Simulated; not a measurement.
KCl: response to strain

Take KCl in the rock salt structure (space group Fm-3m, No. 225; a = 6.381 Å) as the base. Axes: x, y, z lie along the cube axes.

Strains are applied to the cell and any free atomic positions relax; under biaxial strain the out-of-plane vector relaxes too.

Level of theory: PBE (plane waves to 420 eV, PAW, no SOC).

```json
[
 {"biaxial strain, plane normal [001], relaxed out of plane (%)": "0", "band gap (eV)": "5.05"},
 {"biaxial strain, plane normal [001], relaxed out of plane (%)": "0.5", "band gap (eV)": "5.02"},
 {"biaxial strain, plane normal [001], relaxed out of plane (%)": "1", "band gap (eV)": "4.99"},
 {"biaxial strain, plane normal [001], relaxed out of plane (%)": "1.5", "band gap (eV)": "4.96"},
 {"biaxial strain, plane normal [001], relaxed out of plane (%)": "2", "band gap (eV)": "4.93"},
 {"biaxial strain, plane normal [001], relaxed out of plane (%)": "2.5", "band gap (eV)": "?"},
 {"biaxial strain, plane normal [001], relaxed out of plane (%)": "3", "band gap (eV)": "4.88"}
]
```

Problem. Fit E_g = E₀ + Dε (ε in %) to the rows shown and predict the withheld row.

Solution. Least squares on the printed values gives E₀ = 5.05 eV, D = -57.1 meV per % of strain (largest residual 0.00 eV); this predicts 4.91 eV, and the run gives 4.91 eV, in agreement.

Stability against distortions was not tested.

The program is a quantum-chemistry and plane-wave code.
